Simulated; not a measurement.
The parent structure is ZrC in the rock salt structure (space group Fm-3m, No. 225; relaxed with 0.1 eV smearing).

```xyz
2
Lattice="0.0000 2.3544 2.3544 2.3544 0.0000 2.3544 2.3544 2.3544 0.0000" Properties=species:S:1:pos:R:3 pbc="T T T"
Zr     0.0000     0.0000     0.0000
C      2.3544     2.3544     2.3544
```

Cartesian axes are those of the cell as printed.

Level of theory: PBE (plane waves to 420 eV, PAW, no spin-orbit coupling).

Base values:

Volume per atom: 13.05 Å³
Pressure: 0.0 GPa

The change: biaxial strain +2.50 %, plane normal [001], relaxed out of plane (Cartesian); in-plane vectors clamped, the third vector and the atoms free.

What happens to the energy relative to the base?

The energy increases by 24 meV/atom.

Predict the new volume per atom.

The volume per atom grows by 0.51 Å³ to 13.56 Å³.

Estimate the effect on the pressure.

The pressure (mean of the normal stresses, compression positive) goes from zero to -7.4 GPa.

Stability against distortions was not tested. The final runs are not spin-polarised.

The program is an electronic-structure code.
